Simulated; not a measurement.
Model: alpha-Al2O3(0001), fully hydroxylated, (sqrt3 x sqrt3)R30 cell, 3 oxygen layers, lowest OH layer fixed; cell 8.3 x 8.3 Å at 120°; about 4 Å thick over the host's atoms, 18 atoms held. Calculation: PBE-D3(BJ) (plane waves to 420 eV, PAW). k mesh 1 x 1 x 1. The slab states were run without spin polarisation. No Hubbard U. Results hold for this slab, coverage and mesh. All energies are electronic energies at 0 K, without vibrations. Each state was relaxed from one prepared geometry.

One H2O a cell is brought to the surface left by an earlier step (TiCl4 exchanges a ligand with a surface O-H group and HCl forms), after HCl has left. Relaxed result near the molecule:

```
atom     x (Å)  y (Å)   z (Å)
------  ------  -----  ------
O(1)    -1.751  2.814   6.237
O(3)    -3.828  4.171   6.288
O(5)    -1.578  0.057   6.144
O(6)    -1.618  5.441   6.093
O(7)    -4.015  1.489   6.245
O(8)    -6.449  2.795   6.116
Al(9)   -2.422  1.380   5.257
Al(13)  -2.385  4.171   4.934
H(48)   -6.291  5.096   7.143
H(49)   -0.790  2.789   6.427
H(53)   -1.519  0.220   7.107
H(54)   -1.700  5.247   7.049
H(55)   -4.675  2.132   5.892
H(56)   -6.403  2.899   7.086
Ti(a0)  -3.375  3.087   7.700
Cl(a2)  -2.436  1.239   8.819
Cl(a3)  -5.321  3.213   8.866
Cl(a4)  -2.163  4.544   8.934
O(b0)   -3.496  2.536  11.804
H(b1)   -2.782  2.803  12.403
H(b2)   -3.039  2.061  11.088
```

### Question
What is the adsorption energy against the free H2O and the slab before, and how much of it is dispersion?

### Answer
-0.14 eV (negative: bound); the D3 term gives -0.08 eV of it. Its closest contacts to the rest of the cell: H(b2)...Cl(a2) 2.49 Å, H(b2)...Cl(a3) 3.39 Å, H(b2)...Cl(a4) 3.40 Å.
